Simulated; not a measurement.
Structures of equal composition on the (111)A surface of zinc-blende GaAs (Ga plane on top): 2x2 As adatom at H3; 2x2 As adatom at T1; 2x2 As adatom at T4. The slabs share one bottom face, and each structure is named by its start. These are constructed structures in small cells; real faces may alloy, dewet or reconstruct in larger ones, and not all known structures of the face are among them. Slabs of about 14 Å with all that they carry, Fermi-Dirac smearing of 0.025 eV. Bottom of the slabs: H caps. Relaxed from the named starts with such symmetry as they have, on meshes of like density; energies extrapolated to zero smearing; no spin-orbit coupling, no U. Spin-polarised runs, if any, are marked in brackets, and their order is one that fits the cell; the others ran without spin. Where a second, spin-polarised start was run, the lower counts.

Host crystal: zinc-blende GaAs, with a band gap (PBE, scalar-relativistic without spin-orbit coupling).

These are r2SCAN, at the PBE geometry (plane waves to 500 eV, PAW) values and carry that method's errors.

**Question.** Put the candidates in order of energy per 1x1 cell, lowest first, for r2SCAN, at the PBE geometry.

**Answer.** 2x2 As adatom at H3 (0.000 eV, gap 0.49 eV on the mesh), 2x2 As adatom at T4 (0.052 eV (1 As–As bonds broke), gap 0.54 eV on the mesh), 2x2 As adatom at T1 (0.608 eV, no gap over 0.04 eV on the mesh)
